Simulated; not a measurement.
**A computed series for CsCl: pressure series**

The parent structure is CsCl in the CsCl type structure (space group Pm-3m, No. 221; a = 4.205 Å).

Cell and atoms are relaxed at each pressure.

Computed with PBE, PAW, 420 eV (spin-orbit coupling left out).

| change | band gap | gap character | density |
|---|---|---|---|
| base | 5.01 eV | direct at Γ | 3.76 g/cm³ |
| pressure −2 GPa | 4.00 eV | indirect, M → Γ | 2.85 g/cm³ |
| pressure −1 GPa | 4.67 eV | direct at Γ | 3.45 g/cm³ |
| pressure 0.3 GPa | 5.09 eV | direct at Γ | 3.83 g/cm³ |
| pressure 0.7 GPa | 5.20 eV | direct at Γ | 3.93 g/cm³ |
| pressure 1.5 GPa | 5.38 eV | direct at Γ | 4.09 g/cm³ |
| pressure 3 GPa | ___ | direct at Γ | ___ |
| pressure 5 GPa | 5.20 eV | direct at Γ | 4.62 g/cm³ |
| pressure 7.5 GPa | 5.07 eV | direct at Γ | 4.90 g/cm³ |
| pressure 10 GPa | 4.94 eV | direct at Γ | 5.14 g/cm³ |

### Question
Complete the table.

### Answer

- pressure 3 GPa, band gap: 5.30 eV
- pressure 3 GPa, density: 4.34 g/cm³

Load acts through the strain it causes; cell and atoms are relaxed under it. Stability against distortions was not tested. Competing high-pressure phases were not computed.
